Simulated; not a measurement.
Starting geometry of a relaxation of a model of amorphous Si18B8C12N26, as a machine-learned potential (CHGNet) left it. It is a model cell: composition and starting density were chosen by hand, and all elements were melted together.

```
CELL_PARAMETERS angstrom
      9.39974     0.00000     0.00000
      0.00000     9.39974     0.00000
      0.00000     0.00000     9.39974
ATOMIC_POSITIONS crystal
  Si 0.24217 0.66420 0.73960
  Si 0.85768 0.30148 0.00092
  Si 0.58309 0.38293 0.15390
  Si 0.94578 0.65745 0.81665
  Si 0.03804 0.36071 0.25270
  Si 0.55585 0.40696 0.48140
  Si 0.24126 0.97076 0.19670
  Si 0.63978 0.65295 0.94952
  Si 0.27823 0.30985 0.44972
  Si 0.09968 0.20310 0.99671
  Si 0.85394 0.10965 0.18825
  Si 0.52484 0.83207 0.30599
  Si 0.14925 0.12777 0.68819
  Si 0.57350 0.13611 0.06453
  Si 0.77179 0.53782 0.37369
  Si 0.42230 0.64145 0.14584
  Si 0.71628 0.61775 0.68124
  Si 0.69655 0.86321 0.71481
  B  0.30201 0.24768 0.16778
  B  0.36828 0.62392 0.46581
  B  0.99507 0.17584 0.47041
  B  0.94764 0.66402 0.27039
  B  0.49713 0.92282 0.85359
  B  0.38563 0.00256 0.45107
  B  0.87876 0.05728 0.84647
  B  0.12243 0.40028 0.78464
  C  0.42201 0.16920 0.48190
  C  0.28869 0.97682 0.69625
  C  0.72669 0.84034 0.28510
  C  0.72000 0.24559 0.12789
  C  0.31726 0.74286 0.57679
  C  0.95769 0.08281 0.69786
  C  0.61126 0.02699 0.90995
  C  0.78307 0.53517 0.85479
  C  0.32445 0.89500 0.56972
  C  0.26135 0.71025 0.04635
  C  0.93198 0.10576 0.99347
  C  0.16372 0.79466 0.14076
  N  0.39781 0.96634 0.29781
  N  0.79223 0.39502 0.86147
  N  0.84475 0.75284 0.67765
  N  0.94627 0.51172 0.31598
  N  0.70365 0.50604 0.54471
  N  0.22688 0.33715 0.27308
  N  0.37915 0.47021 0.49911
  N  0.44581 0.26324 0.12012
  N  0.54132 0.22834 0.51503
  N  0.16327 0.26872 0.82642
  N  0.22942 0.12454 0.09794
  N  0.35948 0.97099 0.81267
  N  0.90621 0.10059 0.57212
  N  0.62822 0.44403 0.31446
  N  0.95678 0.20469 0.32284
  N  0.56735 0.77612 0.82551
  N  0.05649 0.73966 0.20135
  N  0.42874 0.67562 0.32711
  N  0.13245 0.23128 0.53212
  N  0.79315 0.95390 0.25514
  N  0.80256 0.71223 0.31587
  N  0.02420 0.35875 0.06908
  N  0.09604 0.53559 0.74361
  N  0.73254 0.00241 0.83366
  N  0.25206 0.71264 0.91113
  N  0.53854 0.53732 0.05116
```

Level of theory: PBE, scalar-relativistic without spin-orbit coupling (plane waves to 420 eV, PAW). Sampling: the zone centre alone; Fermi-Dirac width 0.02 eV; no spin polarisation. The cell is held.

Cut-offs for bonds: Si-Si 2.60 Å, Si-B 2.28 Å, Si-C 2.19 Å, Si-N 2.30 Å, B-B 1.97 Å, B-C 1.87 Å, B-N 1.78 Å, C-C 1.78 Å, C-N 1.58 Å, N-N 1.70 Å. Two cations that share two anions don't count as bonded, nor two that share one unless they lie closer than Si-Si 2.38 Å, Si-B 2.09 Å, Si-C 2.00 Å, B-B 1.80 Å, B-C 1.71 Å, C-C 1.63 Å.

Problem. What does the relaxation do?

Solution. The energy falls by 109 meV/atom in 22 steps, and the largest force component goes from 2.20 to 0.021 eV/Å. The run converged. Stress components of up to 4.0 GPa stay. Mean coordination at one set of cut-offs (metal atoms count anions alone where O, N, F or Cl are present): Si 3.72 to 3.83, B 2.88 to 3.00, C 3.25 to 3.17, N 2.73 to 2.73. A later run seeded with moments lost them.

Problem. Which 12 atoms move most, and how (Å, apart from the cell's own change and a common shift)?

Solution. 
```
atom     dx     dy     dz
----  -----  -----  -----
N61    1.87  -0.31   0.56
Si4   -0.82   0.97   0.23
Si18   0.07   0.78  -0.91
B26    1.09  -0.19   0.38
N54   -0.91  -0.15   0.33
N40    0.80   0.27  -0.11
C34    0.70   0.12  -0.35
Si1    0.64   0.16   0.43
N41   -0.64   0.18  -0.12
N63   -0.51   0.32   0.14
Si7    0.11   0.07   0.54
C30   -0.03   0.15  -0.47
```
